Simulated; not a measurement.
**TiC under a change: biaxial strain +2.50 %, plane normal [111], relaxed out of plane**

Start from TiC in the rock salt structure (space group Fm-3m, No. 225; a = 4.333 Å; relaxed with 0.1 eV smearing). Axes: x, y, z lie along the cube axes.

The change: biaxial strain +2.50 %, plane normal [111], relaxed out of plane (Cartesian); in-plane vectors clamped, the third vector and the atoms free.

Calculations: Kohn–Sham DFT with the PBE functional, run with PAW and 420 eV plane waves, without spin-orbit coupling. k-mesh 23×23×23 (Γ-centred); smearing 0.1 eV (Fermi–Dirac).

The volume per atom increases by 0.36 Å³ to 10.53 Å³ and the space group becomes R-3m (No. 166) (base: Fm-3m (No. 225)). The shortest interatomic distance grows by 0.026 Å, from 2.167 Å to 2.193 Å and the energy goes up by 20 meV/atom. The pressure (mean of the normal stresses, compression positive) goes from zero to -8.1 GPa and the band gap is still zero. The out-of-plane strain comes out as -1.44 % and the ratio −ε⊥/ε∥ amounts to 0.58.

Cost of the whole job for the changed cell (relaxation, final SCF and bands): around 60 core-seconds (rough).

No phonon test of stability was made. All final runs are without spin polarisation.
